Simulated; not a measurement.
# AgGaS₂ (I-42d, No. 122, 8 atoms in the cell; start mp-556916): smallest direct gap on the k points sampled by level of theory

No measured value is used here.

Problem. Put these levels in order of the smallest direct gap on the k points sampled that they give for AgGaS₂ (I-42d, No. 122, 8 atoms in the cell; start mp-556916), smallest first: HSE06, PBE0, dielectric-dependent PBEsol hybrid, r²SCAN0.

Solution. dielectric-dependent PBEsol hybrid (1.85 eV), HSE06 (2.18 eV), PBE0 (2.84 eV), r²SCAN0 (3.15 eV)

Computed values are for a static lattice. Levels without +SOC have no spin–orbit coupling; where heavier elements are present it shifts gaps, mostly down, and can invert bands.  Values are at the PBEsol cell. Cutoffs differ between the levels. The program's density-functional and Hartree–Fock values are scalar-relativistic unless marked +SOC, with PAW data made under PBE.

A start named mp-… is a Materials Project structure, which need not be a measured phase.
